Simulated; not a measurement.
## Effect of 2 layers on CdS

Start from CdS in the wurtzite structure (space group P6_3mc, No. 186; a = 4.196 Å, c = 6.830 Å). Axes: x lies along a and z along c of the hexagonal cell.

It is then changed as follows: a free-standing slab of 2 layers (8 atoms, 4 a layer) is cut normal to the y axis, with 15 Å of vacuum and the in-plane cell held at bulk.

Method: PBE, no spin-orbit coupling. Settings: 8×5×1 k-points, 0.05 eV Fermi–Dirac smearing, for the changed cell.

The layer's space group (with vacuum) is Pmc2_1 (No. 26) and the band gap increases by 0.50 eV to 1.61 eV. The gap character comes out as direct at Γ and the valence-band top at Γ (three highest levels, from the VBM) changes from 0.00, 0.00, -0.04 eV to 0.00, -0.33, -0.33 eV. The excess energy per area of both faces (slab less bulk energy over the cell's area: twice a surface energy) is 0.62 J/m² and the thickness between the outermost nuclei comes out as 5.30 Å. The change of the spacing d23 from its bulk value of 2.423 Å is +5.2 %.

Cost of the whole job for the changed cell (relaxation, final SCF and bands): roughly 2.3 core-minutes.

Slab and bulk use different k-meshes, which limits the precision of the excess energy. No phonon test of stability was made. Labels are those of the standard path for the cell's own space group.
